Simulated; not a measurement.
Start of a relaxation of (Ti,Zr)O2 alloy cell TiZr3O8 (anatase start), prepared with a machine-learned potential:

```
CELL_PARAMETERS angstrom
      1.99802    -2.00610    -5.26703
     -7.99712    -0.00010    -0.00188
      0.00010     8.01599     0.00322
ATOMIC_POSITIONS crystal
  Zr 0.01605 0.50807 0.00239
  Zr 0.00382 0.99727 0.00112
  Zr 0.99263 0.50022 0.50041
  Ti 0.98210 0.99343 0.49342
  Zr 0.50737 0.37478 0.12459
  Ti 0.51790 0.88157 0.13158
  Zr 0.48396 0.36693 0.62261
  Zr 0.49618 0.87773 0.62388
  O  0.10563 0.27422 0.02509
  O  0.11964 0.78167 0.03094
  O  0.07356 0.25838 0.51922
  O  0.07324 0.77960 0.51835
  O  0.59806 0.40079 0.89767
  O  0.59627 0.89861 0.90642
  O  0.58674 0.39772 0.39819
  O  0.60094 0.89982 0.39305
  O  0.38036 0.09333 0.59406
  O  0.39437 0.60078 0.59991
  O  0.42676 0.09540 0.10665
  O  0.42644 0.61662 0.10578
  O  0.91326 0.47728 0.22681
  O  0.89906 0.97518 0.23195
  O  0.90194 0.47421 0.72733
  O  0.90373 0.97639 0.71858
```

These are PBE (plane waves to 420 eV, PAW) values and carry that method's errors. No spin–orbit coupling; the runs are not spin-polarised. Its k-point mesh 5×3×3, Fermi–Dirac width 0.01 eV.

Held fixed: nothing of the cell; free forces relaxed under 0.03 eV/Å.

Problem. What does it relax into, and how much energy is released?

Solution. The energy falls by 0.069 eV, and the end has space group P-1.

```
CELL_PARAMETERS angstrom
      1.97827    -1.99652    -5.26896
     -7.93017    -0.00215    -0.00568
      0.00216     7.95921     0.01105
ATOMIC_POSITIONS crystal
  Zr 0.01293 0.50727 0.00224
  Zr 0.00311 0.99751 0.00181
  Zr 0.99394 0.50005 0.50075
  Ti 0.98510 0.99512 0.49501
  Zr 0.50606 0.37495 0.12425
  Ti 0.51490 0.87988 0.12999
  Zr 0.48707 0.36773 0.62276
  Zr 0.49689 0.87749 0.62319
  O  0.10595 0.27508 0.02534
  O  0.11902 0.78135 0.03152
  O  0.07606 0.25957 0.52072
  O  0.07730 0.77954 0.51974
  O  0.59867 0.40000 0.89783
  O  0.59674 0.89894 0.90574
  O  0.58915 0.39701 0.39846
  O  0.59982 0.89997 0.39280
  O  0.38098 0.09365 0.59348
  O  0.39405 0.59992 0.59966
  O  0.42270 0.09546 0.10526
  O  0.42394 0.61543 0.10428
  O  0.91085 0.47799 0.22654
  O  0.90018 0.97503 0.23220
  O  0.90133 0.47500 0.72717
  O  0.90326 0.97606 0.71926
```
